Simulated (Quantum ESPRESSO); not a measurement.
**Input and output of a self-consistent single point for VN (Fm-3m, 2 atoms in the cell) (Quantum ESPRESSO)**

Method: PBE, GBRV 1.5 ultrasoft (PBE) pseudopotentials (plane waves; Quantum ESPRESSO).

Input as run:

```fortran
&CONTROL
    calculation = 'scf'
    prefix = 'scf'
    outdir = './tmp'
    pseudo_dir = './'
    verbosity = 'high'
    tprnfor = .true.
    tstress = .true.
/
&SYSTEM
    ibrav = 0
    nat = 2
    ntyp = 2
    ecutwfc = 50
    ecutrho = 400
    occupations = 'smearing'
    smearing = 'methfessel-paxton'
    degauss = 0.0036749
/
&ELECTRONS
    conv_thr = 1.0d-10
    mixing_beta = 0.5
/
ATOMIC_SPECIES
V     50.9415  v_pbe_v1.4.uspp.F.UPF
N     14.0070  n_pbe_v1.2.uspp.F.UPF
ATOMIC_POSITIONS {bohr}
V     0.00000000    0.00000000    0.00000000
N     3.89749399    3.89749399    3.89749399
K_POINTS {automatic}
9 9 9  0 0 0
CELL_PARAMETERS {angstrom}
   0.00000000     2.06246500     2.06246500
   2.06246500     0.00000000     2.06246500
   2.06246500     2.06246500     0.00000000
```

Output, abridged:

```
     Message from routine setup:
     using ibrav=0 with symmetry is DISCOURAGED, use correct ibrav instead
     G-vector sticks info
     --------------------
     sticks:   dense  smooth     PW     G-vecs:    dense   smooth      PW
     Sum         847     421    139                16049     5673    1067

     bravais-lattice index     =            0
     lattice parameter (alat)  =       5.5119  a.u.
     unit-cell volume          =     118.4094 (a.u.)^3
     number of atoms/cell      =            2
     number of atomic types    =            2
     number of electrons       =        18.00
     number of Kohn-Sham states=           13
     kinetic-energy cutoff     =      50.0000  Ry
     charge density cutoff     =     400.0000  Ry
     scf convergence threshold =      1.0E-10
     mixing beta               =       0.5000
     number of iterations used =            8  plain     mixing
     Exchange-correlation= SLA  PW   PBE  PBE
                           (   1   4   3   4   0   0   0)

     crystal axes: (cart. coord. in units of alat)
               a(1) = (   0.000000   0.707107   0.707107 )
               a(2) = (   0.707107   0.000000   0.707107 )
               a(3) = (   0.707107   0.707107   0.000000 )

     reciprocal axes: (cart. coord. in units 2 pi/alat)
               b(1) = ( -0.707107  0.707107  0.707107 )
               b(2) = (  0.707107 -0.707107  0.707107 )
               b(3) = (  0.707107  0.707107 -0.707107 )

     ./v_pbe_v1.4.uspp.F.UPF
     Pseudo is Ultrasoft + core correction, Zval = 13.0
     Using radial grid of  853 points,  6 beta functions with:
     Q(r) pseudized with  8 coefficients,  rinner =    1.100   1.100   1.100
                                                       1.100   1.100

     ./n_pbe_v1.2.uspp.F.UPF
     Pseudo is Ultrasoft + core correction, Zval =  5.0
     Using radial grid of  729 points,  4 beta functions with:
     Q(r) pseudized with  8 coefficients,  rinner =    0.900   0.900   0.900

     atomic species   valence    mass     pseudopotential
     V                13.00    50.94150     V ( 1.00)
     N                 5.00    14.00700     N ( 1.00)

     48 Sym. Ops., with inversion, found

   Cartesian axes

     site n.     atom                  positions (alat units)
         1        V      tau(   1) = (   0.0000000   0.0000000   0.0000000  )
         2        N      tau(   2) = (   0.7071068   0.7071068   0.7071068  )

   Crystallographic axes

     site n.     atom                  positions (cryst. coord.)
         1        V      tau(   1) = (  0.0000000  0.0000000  0.0000000  )
         2        N      tau(   2) = (  0.5000000  0.5000000  0.5000000  )

     number of k points=    35  Methfessel-Paxton smearing, width (Ry)=  0.0037
                       cart. coord. in units 2pi/alat
        k(    1) = (   0.0000000   0.0000000   0.0000000), wk =   0.0027435
        k(    2) = (   0.0785674   0.0785674  -0.0785674), wk =   0.0219479
        k(    3) = (   0.1571348   0.1571348  -0.1571348), wk =   0.0219479
   [... 32 lines left out ...]

     Dense  grid:    16049 G-vectors     FFT dimensions: (  36,  36,  36)

     Smooth grid:     5673 G-vectors     FFT dimensions: (  25,  25,  25)

     Initial potential from superposition of free atoms

     starting charge      17.9988, renormalised to      18.0000

     negative rho (up, down):  5.529E-04 0.000E+00

     Self-consistent Calculation

     iteration #  1     ecut=    50.00 Ry     beta= 0.50
     Davidson diagonalization with overlap

---- Real-time Memory Report at c_bands before calling an iterative solver
            98 MiB given to the printing process from OS
            21 MiB allocation reported by mallinfo(arena+hblkhd)
------------------
     ethr =  1.00E-02,  avg # of iterations =  2.0

     negative rho (up, down):  7.131E-04 0.000E+00

     total energy              =    -165.03928404 Ry
     estimated scf accuracy    <       0.70738310 Ry

     iteration #  2     ecut=    50.00 Ry     beta= 0.50
     Davidson diagonalization with overlap

---- Real-time Memory Report at c_bands before calling an iterative solver
           115 MiB given to the printing process from OS
            35 MiB allocation reported by mallinfo(arena+hblkhd)
------------------
     ethr =  3.93E-03,  avg # of iterations =  2.0

     negative rho (up, down):  6.120E-04 0.000E+00

     total energy              =    -165.01234404 Ry
     estimated scf accuracy    <       2.07610017 Ry

     iteration #  3     ecut=    50.00 Ry     beta= 0.50
     Davidson diagonalization with overlap

---- Real-time Memory Report at c_bands before calling an iterative solver
           116 MiB given to the printing process from OS
            35 MiB allocation reported by mallinfo(arena+hblkhd)
------------------
     ethr =  3.93E-03,  avg # of iterations =  2.0

     negative rho (up, down):  6.389E-04 0.000E+00

     total energy              =    -165.35956991 Ry
     estimated scf accuracy    <       0.03757109 Ry

   [... 8 blocks of this kind left out ...]

     iteration # 12     ecut=    50.00 Ry     beta= 0.50
     Davidson diagonalization with overlap

---- Real-time Memory Report at c_bands before calling an iterative solver
           118 MiB given to the printing process from OS
            36 MiB allocation reported by mallinfo(arena+hblkhd)
------------------
     ethr =  2.79E-11,  avg # of iterations =  1.9

     negative rho (up, down):  6.804E-04 0.000E+00

     total energy              =    -165.36006459 Ry
     estimated scf accuracy    <          2.2E-10 Ry

     iteration # 13     ecut=    50.00 Ry     beta= 0.50
     Davidson diagonalization with overlap

---- Real-time Memory Report at c_bands before calling an iterative solver
           118 MiB given to the printing process from OS
            36 MiB allocation reported by mallinfo(arena+hblkhd)
------------------
     ethr =  1.25E-12,  avg # of iterations =  2.1

     negative rho (up, down):  6.804E-04 0.000E+00

     End of self-consistent calculation

          k = 0.0000 0.0000 0.0000 (   725 PWs)   bands (ev):

   -46.9863 -20.6235 -20.6235 -20.6235   0.5260  16.2414  16.2414  16.2414
    16.9212  16.9212  16.9212  17.9744  17.9744

     occupation numbers
     1.0000   1.0000   1.0000   1.0000   1.0000   1.0000   1.0000   1.0000
     1.0000   1.0000   1.0000   1.0000   1.0000

          k = 0.0786 0.0786-0.0786 (   706 PWs)   bands (ev):

   -46.9779 -20.6823 -20.6289 -20.6289   0.7743  14.8700  15.1628  15.1628
    17.2198  17.2198  17.6336  19.1284  19.1284

     occupation numbers
     1.0000   1.0000   1.0000   1.0000   1.0000   1.0000   1.0000   1.0000
     1.0000   1.0000   1.0000  -0.0000  -0.0000

   [... 33 blocks of this kind left out ...]

     the Fermi energy is    18.3731 ev

!    total energy              =    -165.36006459 Ry
     estimated scf accuracy    <          3.0E-12 Ry
     smearing contrib. (-TS)   =      -0.00010452 Ry
     internal energy E=F+TS    =    -165.35996007 Ry

     The total energy is F=E-TS. E is the sum of the following terms:
     one-electron contribution =     -38.06838940 Ry
     hartree contribution      =      30.10058030 Ry
     xc contribution           =     -25.11118791 Ry
     ewald contribution        =    -132.28096305 Ry

     convergence has been achieved in  13 iterations

     negative rho (up, down):  6.804E-04 0.000E+00

     Forces acting on atoms (cartesian axes, Ry/au):

     atom    1 type  1   force =     0.00000000    0.00000000    0.00000000
     atom    2 type  2   force =     0.00000000   -0.00000000    0.00000000

     Total force =     0.000000     Total SCF correction =     0.000000

     negative rho (up, down):  6.804E-04 0.000E+00
          total   stress  (Ry/bohr**3)                   (kbar)     P=      -20.18
  -0.00013717  -0.00000000  -0.00000000          -20.18       -0.00       -0.00
  -0.00000000  -0.00013717  -0.00000000           -0.00      -20.18       -0.00
  -0.00000000  -0.00000000  -0.00013717           -0.00       -0.00      -20.18

   JOB DONE.
```

The run converged in 13 iterations.

The starting cell comes from a database of computed structures (which also holds hypothetical and non-ambient phases and stackings), without a prior relaxation at this level. Spin polarisation is off, so a magnetic state, if there is one, cannot be reached.
